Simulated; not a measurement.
Base system: TlInTe$_{2}$ (space group I4/mcm, No. 140; a = 8.403 Å, c = 7.133 Å).

Modification: a hydrostatic pressure of 10 GPa.

Levels (PAW): PBEsol (420 eV, no SOC); PBEsol+SOC (420 eV, spin-orbit coupling included).

The geometry is relaxed with PBEsol.

PBEsol pressure: 10.0 GPa

Task: Predict the pressure from PBEsol+SOC.

Result: The pressure drops by 0.2 GPa to 9.8 GPa.

Single points use the geometry relaxed with PBEsol. The mesh was chosen for an insulator and is coarse for the gapless case. Differences between runs with and without spin-orbit coupling are approximate. Load acts through the strain it causes; cell and atoms are relaxed under it. Whether these cells are dynamically stable was not tested. Competing high-pressure phases were not computed. The runs without spin-orbit coupling are not spin-polarised.
